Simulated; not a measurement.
## Pressure series in BaSnO3

The reference is BaSnO3 in the cubic perovskite structure (space group Pm-3m, No. 221).

```
CELL_PARAMETERS angstrom
      4.17621     0.00000     0.00000
      0.00000     4.17621     0.00000
      0.00000     0.00000     4.17621
ATOMIC_POSITIONS crystal
  Ba 0.00000 0.00000 0.00000
  Sn 0.50000 0.50000 0.50000
  O  0.00000 0.50000 0.50000
  O  0.50000 0.50000 0.00000
  O  0.50000 0.00000 0.50000
```

Cell and atoms are relaxed at each pressure.

Method: PBE (PAW; 420 eV plane waves; no spin-orbit coupling), earlier PAW set.

```tsv
P (GPa)	V (Å³/atom)
-2.00	14.796
-1.00	14.679
0.90	14.471
2.10	14.349
4.50	14.121
9.00	13.744
15.00	13.317
22.50	12.869
30.00	12.490
```

Question: Fit a third-order Birch–Murnaghan equation of state.

Answer: Least squares on P(V) = (3B₀/2)[(V₀/V)^(7/3) − (V₀/V)^(5/3)]·[1 + (3/4)(B₀′ − 4)((V₀/V)^(2/3) − 1)] gives V₀ = 14.57 Å³/atom, B₀ = 134 GPa and B₀′ = 4.8.

Between the base and pressure 15 GPa the gap moves from 0.48 eV to 1.61 eV, a mean slope of 75 meV/GPa.

Load acts through the strain it causes; cell and atoms are relaxed under it. Stability against distortions was not tested. No other phases were tried under pressure.
